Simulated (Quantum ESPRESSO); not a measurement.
Worked example: self-consistent single point of KBr (Fm-3m, 2 atoms in the cell) in Quantum ESPRESSO

Computed with PBE, PSlibrary PAW (PBE) pseudopotentials (plane waves; Quantum ESPRESSO).

This input was run:

```fortran
&CONTROL
    calculation = 'scf'
    prefix = 'KBr'
    outdir = './work'
    pseudo_dir = './'
    verbosity = 'high'
    tprnfor = .true.
    tstress = .true.
/
&SYSTEM
    ibrav = 0
    nat = 2
    ntyp = 2
    ecutwfc = 55
    ecutrho = 385
    occupations = 'smearing'
    smearing = 'fd'
    degauss = 0.0036749
/
&ELECTRONS
    conv_thr = 1.0d-10
/
ATOMIC_SPECIES
K     39.0983  K.pbe-spn-kjpaw_psl.1.0.0.UPF
Br    79.9040  Br.pbe-n-kjpaw_psl.1.0.0.UPF
CELL_PARAMETERS {bohr}
   0.0000000000     6.2360962113     6.2360962113
   6.2360962113     0.0000000000     6.2360962113
   6.2360962113     6.2360962113     0.0000000000
ATOMIC_POSITIONS {angstrom}
K     0.0000000000    0.0000000000    0.0000000000
Br    3.3000000000    3.3000000000    3.3000000000
K_POINTS {automatic}
6 6 6  0 0 0
```

Output, abridged:

```
     file K.pbe-spn-kjpaw_psl.1.0.0.UPF: wavefunction(s)  3S renormalized
     file Br.pbe-n-kjpaw_psl.1.0.0.UPF: wavefunction(s)  4S 4P renormalized
     Message from routine setup:
     using ibrav=0 with symmetry is DISCOURAGED, use correct ibrav instead
     G-vector sticks info
     --------------------
     sticks:   dense  smooth     PW     G-vecs:    dense   smooth      PW
     Sum        2065    1165    349                62079    26565    4279

     bravais-lattice index     =            0
     lattice parameter (alat)  =       8.8192  a.u.
     unit-cell volume          =     485.0298 (a.u.)^3
     number of atoms/cell      =            2
     number of atomic types    =            2
     number of electrons       =        16.00
     number of Kohn-Sham states=           12
     kinetic-energy cutoff     =      55.0000  Ry
     charge density cutoff     =     385.0000  Ry
     scf convergence threshold =      1.0E-10
     mixing beta               =       0.7000
     number of iterations used =            8  plain     mixing
     Exchange-correlation= SLA  PW   PBX  PBC
                           (   1   4   3   4   0   0   0)

     crystal axes: (cart. coord. in units of alat)
               a(1) = (   0.000000   0.707107   0.707107 )
               a(2) = (   0.707107   0.000000   0.707107 )
               a(3) = (   0.707107   0.707107   0.000000 )

     reciprocal axes: (cart. coord. in units 2 pi/alat)
               b(1) = ( -0.707107  0.707107  0.707107 )
               b(2) = (  0.707107 -0.707107  0.707107 )
               b(3) = (  0.707107  0.707107 -0.707107 )

     ./K.pbe-spn-kjpaw_psl.1.0.0.UPF
     Pseudo is Projector augmented-wave + core cor, Zval =  9.0
     Shape of augmentation charge: PSQ
     Using radial grid of 1165 points,  6 beta functions with:
     Q(r) pseudized with 0 coefficients

     ./Br.pbe-n-kjpaw_psl.1.0.0.UPF
     Pseudo is Projector augmented-wave + core cor, Zval =  7.0
     Shape of augmentation charge: PSQ
     Using radial grid of 1213 points,  4 beta functions with:
     Q(r) pseudized with 0 coefficients

     atomic species   valence    mass     pseudopotential
     K                 9.00    39.09830     K ( 1.00)
     Br                7.00    79.90400     Br( 1.00)

     48 Sym. Ops., with inversion, found

   Cartesian axes

     site n.     atom                  positions (alat units)
         1        K      tau(   1) = (   0.0000000   0.0000000   0.0000000  )
         2        Br     tau(   2) = (   0.7071068   0.7071068   0.7071068  )

   Crystallographic axes

     site n.     atom                  positions (cryst. coord.)
         1        K      tau(   1) = (  0.0000000  0.0000000  0.0000000  )
         2        Br     tau(   2) = (  0.5000000  0.5000000  0.5000000  )

     number of k points=    16  Fermi-Dirac smearing, width (Ry)=  0.0037
                       cart. coord. in units 2pi/alat
        k(    1) = (   0.0000000   0.0000000   0.0000000), wk =   0.0092593
        k(    2) = (   0.1178511   0.1178511  -0.1178511), wk =   0.0740741
        k(    3) = (   0.2357023   0.2357023  -0.2357023), wk =   0.0740741
   [... 13 lines left out ...]

     Dense  grid:    62079 G-vectors     FFT dimensions: (  60,  60,  60)

     Smooth grid:    26565 G-vectors     FFT dimensions: (  45,  45,  45)

     Initial potential from superposition of free atoms

     starting charge      15.9817, renormalised to      16.0000

     Self-consistent Calculation

     iteration #  1     ecut=    55.00 Ry     beta= 0.70
     Davidson diagonalization with overlap

---- Real-time Memory Report at c_bands before calling an iterative solver
           247 MiB given to the printing process from OS
            53 MiB allocation reported by mallinfo(arena+hblkhd)
------------------
     ethr =  1.00E-02,  avg # of iterations =  7.1

     Threshold (ethr) on eigenvalues was too large:
     Diagonalizing with lowered threshold

     Davidson diagonalization with overlap

---- Real-time Memory Report at c_bands before calling an iterative solver
           260 MiB given to the printing process from OS
            68 MiB allocation reported by mallinfo(arena+hblkhd)
------------------
     ethr =  3.04E-04,  avg # of iterations =  3.5

     total energy              =    -317.62810964 Ry
     estimated scf accuracy    <       0.04637585 Ry

     iteration #  2     ecut=    55.00 Ry     beta= 0.70
     Davidson diagonalization with overlap

---- Real-time Memory Report at c_bands before calling an iterative solver
           276 MiB given to the printing process from OS
            84 MiB allocation reported by mallinfo(arena+hblkhd)
------------------
     ethr =  2.90E-04,  avg # of iterations =  3.1

     total energy              =    -317.64090853 Ry
     estimated scf accuracy    <       0.00945727 Ry

     iteration #  3     ecut=    55.00 Ry     beta= 0.70
     Davidson diagonalization with overlap

---- Real-time Memory Report at c_bands before calling an iterative solver
           277 MiB given to the printing process from OS
            85 MiB allocation reported by mallinfo(arena+hblkhd)
------------------
     ethr =  5.91E-05,  avg # of iterations =  3.2

     total energy              =    -317.64304497 Ry
     estimated scf accuracy    <       0.00021656 Ry

   [... 4 blocks of this kind left out ...]

     iteration #  8     ecut=    55.00 Ry     beta= 0.70
     Davidson diagonalization with overlap

---- Real-time Memory Report at c_bands before calling an iterative solver
           281 MiB given to the printing process from OS
            89 MiB allocation reported by mallinfo(arena+hblkhd)
------------------
     ethr =  2.73E-11,  avg # of iterations =  2.9

     total energy              =    -317.64309169 Ry
     estimated scf accuracy    <          4.5E-10 Ry

     iteration #  9     ecut=    55.00 Ry     beta= 0.70
     Davidson diagonalization with overlap

---- Real-time Memory Report at c_bands before calling an iterative solver
           282 MiB given to the printing process from OS
            89 MiB allocation reported by mallinfo(arena+hblkhd)
------------------
     ethr =  2.78E-12,  avg # of iterations =  2.0

     End of self-consistent calculation

          k = 0.0000 0.0000 0.0000 (  3383 PWs)   bands (ev):

   -26.6722 -11.1888 -10.1507 -10.1507 -10.1507   1.1041   1.1041   1.1041
     5.5395   8.7091   8.7091   8.7091

     occupation numbers
     1.0000   1.0000   1.0000   1.0000   1.0000   1.0000   1.0000   1.0000
     0.0000   0.0000   0.0000   0.0000

          k = 0.1179 0.1179-0.1179 (  3341 PWs)   bands (ev):

   -26.6708 -11.2398 -10.1521 -10.1521 -10.0821   0.7389   1.0155   1.0155
     6.1952   8.5703   9.0329   9.0329

     occupation numbers
     1.0000   1.0000   1.0000   1.0000   1.0000   1.0000   1.0000   1.0000
     0.0000   0.0000   0.0000   0.0000

   [... 14 blocks of this kind left out ...]

     the Fermi energy is     4.1267 ev

!    total energy              =    -317.64309169 Ry
     estimated scf accuracy    <          4.8E-11 Ry
     smearing contrib. (-TS)   =      -0.00000000 Ry
     internal energy E=F+TS    =    -317.64309169 Ry

     The total energy is F=E-TS. E is the sum of the following terms:
     one-electron contribution =     -27.06560386 Ry
     hartree contribution      =      19.35278976 Ry
     xc contribution           =     -20.03797595 Ry
     ewald contribution        =     -58.79787517 Ry
     one-center paw contrib.   =    -231.09442647 Ry
      -> PAW hartree energy AE =      50.14823187 Ry
      -> PAW hartree energy PS =     -49.90957390 Ry
      -> PAW xc energy AE      =    -249.30754204 Ry
      -> PAW xc energy PS      =      17.97445759 Ry
      -> total E_H with PAW    =      19.59144774 Ry
      -> total E_XC with PAW   =    -251.37106040 Ry

     convergence has been achieved in   9 iterations

     Forces acting on atoms (cartesian axes, Ry/au):

     atom    1 type  1   force =    -0.00000000    0.00000000    0.00000000
     atom    2 type  2   force =     0.00000000   -0.00000000   -0.00000000

     Total force =     0.000000     Total SCF correction =     0.000000

          total   stress  (Ry/bohr**3)                   (kbar)     P=        6.59
   0.00004480  -0.00000000   0.00000000            6.59       -0.00        0.00
  -0.00000000   0.00004480   0.00000000           -0.00        6.59        0.00
   0.00000000   0.00000000   0.00004480            0.00        0.00        6.59

   JOB DONE.
```

The run converged in 9 iterations.

The starting cell has typed, rounded lattice constants, without a prior relaxation at this level.

Cost on one core of a shared machine: roughly 40 s.
